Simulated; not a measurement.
Take ZnInGaO$_{4}$ (space group R3m, No. 160) as the base.

```xyz
7
Lattice="1.6780 0.9688 8.7047 -1.6780 0.9688 8.7047 0.0000 -1.9376 8.7047" Properties=species:S:1:pos:R:3 pbc="T T T"
In     0.0000     0.0000    26.0335
Ga     0.0000     0.0000     5.5611
Zn     0.0000     0.0000    20.4001
O      0.0000     0.0000     3.5640
O      0.0000     0.0000    22.9534
O      0.0000     0.0000     7.5411
O      0.0000     0.0000    18.4029
```

Cartesian axes are those of the cell as printed.

Calculations: PBE, PAW, 420 eV (without spin-orbit coupling), earlier PAW set.

It is then changed as follows: every lattice vector is stretched by 2.22 %; the atoms relax in the strained cell.

Q: Predict the stress tensor and what it implies for the stiffness.

A: Stress of the strained cell less that of the base (GPa, compression positive):
```
  -8.79    0.00    0.00
   0.00   -8.79    0.00
   0.00    0.00   -8.66
```

Then B = −ΔP/(ΔV/V₀) with ΔV/V₀ = 0.0681 gives secant stiffness values (nonlinear terms included at this strain): B (at held cell shape, above the free-shape value) ≈ 129 GPa.

As a check, the harmonic strain energy −½ V₀ Δσ:ε is 22 meV/atom; the computed energy rise is 24 meV/atom.

No phonon test of stability was made.
